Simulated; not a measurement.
# ZrC, response to strain

The reference is ZrC in the rock salt structure (space group Fm-3m, No. 225; a = 4.709 Å; relaxed with 0.1 eV smearing). Axes: x, y, z lie along the cube axes.

Strains are applied to the cell and any free atomic positions relax; under biaxial strain the out-of-plane vector relaxes too.

Method: plane-wave PAW DFT at the PBE level (unnamed code 420 eV), no spin-orbit coupling.

Candidates:
(a) biaxial strain −0.50 %, plane normal [001], relaxed out of plane
(b) biaxial strain −2.50 %, plane normal [001], relaxed out of plane
(c) biaxial strain −1.50 %, plane normal [001], relaxed out of plane
(d) biaxial strain +1.00 %, plane normal [001], relaxed out of plane
(e) biaxial strain +2.50 %, plane normal [001], relaxed out of plane

Notes on the quantities. energy relative to the base: free energy F.

Order them by energy relative to the base, lowest first.

(a) biaxial strain −0.50 %, plane normal [001], relaxed out of plane (+1.1 meV/atom), (d) biaxial strain +1.00 %, plane normal [001], relaxed out of plane (+4.1 meV/atom), (c) biaxial strain −1.50 %, plane normal [001], relaxed out of plane (+10 meV/atom), (e) biaxial strain +2.50 %, plane normal [001], relaxed out of plane (+24 meV/atom), (b) biaxial strain −2.50 %, plane normal [001], relaxed out of plane (+29 meV/atom)

Stability against distortions was not tested. All final runs are without spin polarisation.
